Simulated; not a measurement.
Consider HgSe in the zinc blende structure (space group F-43m, No. 216; a = 6.260 Å).

The values are results of DFT with PBE, PAW potentials and a 420 eV plane-wave cutoff, without spin-orbit coupling, not measurements.

Base values:

The pressure is 0.0 GPa and the band gap is zero.

Perturbation: every lattice vector is shortened by 1.50 %, atoms relaxed at fixed cell.

### Question
Predict the new energy relative to the base.

### Answer
The energy grows by 8.8 meV/atom.

### Question
How does this affect the pressure?

### Answer
The pressure goes from zero to 2.2 GPa.

### Question
Estimate the effect on the band gap.

### Answer
The band gap is still zero.

With Hg present, leaving out spin-orbit coupling can change the band edges. The cells carry an imposed strain or load. Whether these cells are dynamically stable was not tested. The final runs are not spin-polarised. HgSe is known as a semimetal with inverted bands: its highest filled and lowest empty levels belong to one degenerate set at Γ, which cubic symmetry keeps together under this uniform compression.
